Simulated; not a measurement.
**Response to strain in Mo**

Base system: Mo in the bcc (W type) structure (space group Im-3m, No. 229; a = 3.1612 Å; relaxed with 0.1 eV smearing). Axes: x, y, z lie along the cube axes.

Strains are applied to the cell and any free atomic positions relax; under biaxial strain the out-of-plane vector relaxes too.

Computed with plane-wave PAW DFT at the PBE level (unnamed code 420 eV), scalar-relativistic without spin-orbit coupling, earlier PAW set.

Candidates:
(a) biaxial strain −1.76 %, plane normal [111], relaxed out of plane
(b) biaxial strain −2.89 %, plane normal [001], relaxed out of plane
(c) biaxial strain −3.71 %, plane normal [001], relaxed out of plane
(d) tensor shear ε_yz = −3.10 %
(e) tensor shear ε_xz = +0.68 %

Notes on the quantities. energy relative to the base: free energy F.

Q: Order them by energy relative to the base, lowest first.

A: (e) tensor shear ε_xz = +0.68 % (+0.9 meV/atom), (a) biaxial strain −1.76 %, plane normal [111], relaxed out of plane (+12 meV/atom), (d) tensor shear ε_yz = −3.10 % (+19 meV/atom), (b) biaxial strain −2.89 %, plane normal [001], relaxed out of plane (+44 meV/atom), (c) biaxial strain −3.71 %, plane normal [001], relaxed out of plane (+73 meV/atom)

Whether these cells are dynamically stable was not tested. All final runs are without spin polarisation.
